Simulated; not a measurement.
A run: IrO2 with a change (biaxial strain +1.27 %, plane normal [001], relaxed out of plane); r2SCAN/PAW, without spin-orbit coupling.

Input:

Input:
```yaml
crystal:
  lattice:
    - [4.5446878621, 0, 0]
    - [0, 4.5446878621, 0]
    - [0, 0, 3.1413834203]
  atoms:
    - { symbol: Ir, position: [0, 0, 0] }
    - { symbol: Ir, position: [0.5, 0.5, 0.5] }
    - { symbol: O, position: [0.30858691, 0.30858691, 0] }
    - { symbol: O, position: [0.80858691, 0.19141309, 0.5] }
    - { symbol: O, position: [0.19141309, 0.80858691, 0.5] }
    - { symbol: O, position: [0.69141309, 0.69141309, 0] }
basis: { ecutwfc: 500, ecutrho_ratio: 4, xc_grid: 4, fft_grid_basis: typed }
kpoints: { mp_grid: { grid: [11, 11, 15] } }
hamiltonian:
  xc: r2scan
  dispersion: none
  pseudopotentials: { kind: paw }
scf: { occupations: { method: fermi_dirac, width: 0.05 } }
relax: { f_tol: 0.005, max_steps: 50, cell: { stress_tol: 0.01, fix: [a, b, gamma] } }
output: { forces: true, stress: true }
checkpoint: { write: state.ck, write_every: 1000 }
```

Output (explanatory and most iteration lines left out):

```
Relaxation: its limit of steps is 50 (relax.max_steps)
Pseudopotential: Ir, paw, valence charge 17
Pseudopotential: O, paw, valence charge 6
Crystal: 6 atoms, lattice volume = 64.883 Å³
Basis set: ecut = 500 eV, 1631 PW (Γ), exchange–correlation on 144×144×96 points (64 copies of the dense FFT grid, shifted against one another)
Bands: 35, of which v1, the nominal top of the filled ones, is band 29 counted from 1 (28 counted from 0)
Symmetry: 16 space group operations
Space group: P42/mnm (ITA 136), of the structure as read, at distance tolerance 4.0e-5 Å
k-points: 168 of 1815
Functional: x = r2scan, c = r2scan; τ floored in thin density (d = 2e-4 eV/Å³)
SCF iter   1: F=—  HF=-26166.857355 eV  |F-HF|=—  |Δ(HF+E_count)|=         —  Δρ=9.42e-3  dr2=1.43e-2  dr2_τ=5.37e-1  ethr=1.77e-3  ⟨swp⟩=5.9  Hψ=22406  notcnv=0  defer=11
SCF iter   2: F=—  HF=-26167.051123 eV  |F-HF|=—  |Δ(HF+E_count)|=   1.94e-1  Δρ=2.99e-3  dr2=4.77e-3  dr2_τ=5.58e-4  ethr=2.46e-5  ⟨swp⟩=2.0  Hψ=12943  notcnv=0  defer=161
SCF 1 converged in 7 iterations: F = -26167.050694 eV  dr2 = 2.33e-8
relax step   1: F+E_penalty+E_count = -26167.05069361 eV  Δ(F+E_penalty+E_count) = +0.000e0 eV  max|allowed force component| = 1.697e-1 eV/Å  Δτ_max = 0.0000 Å  P = -4.252 GPa  Ω = 64.883 Å³  fix = [a, b, gamma]  reactions: a -6.513, b -6.513 GPa  (7 SCF iters, dr2 threshold 1.00e-7 eV, accepted)
[... steps on the carried basis left out ...]
relax step   5: F+E_penalty+E_count = -26167.05497247 eV  Δ(F+E_penalty+E_count) = +1.031e-6 eV  max|allowed force component| = 3.217e-7 eV/Å  Δτ_max = 0.0000 Å  P = -3.881 GPa  Ω = 64.770 Å³  energy of the carried Pulay correction = +9.342e-5 eV  fix = [a, b, gamma]  reactions: a -5.821, b -5.821 GPa  (4 SCF iters, dr2 threshold 2.82e-10 eV, accepted)
Crystal: 6 atoms, lattice volume = 64.770 Å³
SCF iter   1: F=—  HF=-26167.054879 eV  |F-HF|=—  |Δ(HF+E_count)|=         —  Δρ=8.20e-6  dr2=4.46e-9  dr2_τ=3.58e-8  ethr=3.76e-8  ⟨swp⟩=3.8  Hψ=39501  notcnv=0
SCF iter   2: F=—  HF=-26167.054879 eV  |F-HF|=—  |Δ(HF+E_count)|=   1.74e-7  Δρ=7.24e-7  dr2=1.09e-10  dr2_τ=5.67e-11  ethr=7.70e-12  ⟨swp⟩=2.9  Hψ=12197  notcnv=0
SCF 6 converged in 4 iterations: F = -26167.054879 eV  dr2 = 1.01e-12
SCF converged after 4 iterations
Free energy (F): -26167.054879 eV
Internal energy: -26167.030659 eV  (E = F + TS)
E sigma→0 (E₀):  -26167.042769 eV
Entropy (-TS):   -0.024221 eV (-4.037 meV/atom)
Fermi energy:    13.846814 eV
--- Forces (eV/Å), atoms counted from 1 ---
  atom   1  Ir     0.00000000    -0.00000000     0.00000000
  atom   2  Ir     0.00000000     0.00000000     0.00000000
  atom   3  O     -0.00000175    -0.00000175     0.00000000
  atom   4  O     -0.00000175     0.00000175     0.00000000
  atom   5  O      0.00000175    -0.00000175     0.00000000
  atom   6  O      0.00000175     0.00000175     0.00000000
--- Stress (GPa, compression-positive) ---
       -5.822662       0.000000       0.000000
        0.000000      -5.822662       0.000000
        0.000000       0.000000       0.005410
  P = ⅓ Tr σ = -3.8800 GPa (-38.800 kbar)
--- Relaxed structure (5 steps of the walk, 5 accepted, 1 SCFs on fresh bases) ---
  cell:  # Å, volume = 64.7701 Å³
    - [4.5446878621, 0.0, 0.0]
    - [0.0, 4.5446878621, 0.0]
    - [0.0, 0.0, 3.1359309673830165]
  atoms:
    - { symbol: Ir, position: [1.0337804391989447e-19, 2.3856471673821797e-20, 0.0] }
    - { symbol: Ir, position: [0.5, 0.5, 0.49999999999999994] }
    - { symbol: O, position: [0.3072033441226768, 0.3072033441226768, 0.0] }
    - { symbol: O, position: [0.8072033441226769, 0.19279665587732323, 0.49999999999999994] }
    - { symbol: O, position: [0.19279665587732323, 0.8072033441226769, 0.49999999999999994] }
    - { symbol: O, position: [0.6927966558773231, 0.6927966558773231, 0.0] }
```

Without a gap, meshes like the base's 11×11×15 leave anisotropic stresses uncertain by several tenths of a GPa, and small strain energies with them. No phonon test of stability was made. No Hubbard U is applied, and correlation can decide whether such a compound is a metal. All final runs are without spin polarisation. The cell was made from IrO2 in the rutile structure (space group P4_2/mnm, No. 136) by this change: biaxial strain +1.27 %, plane normal [001], relaxed out of plane.
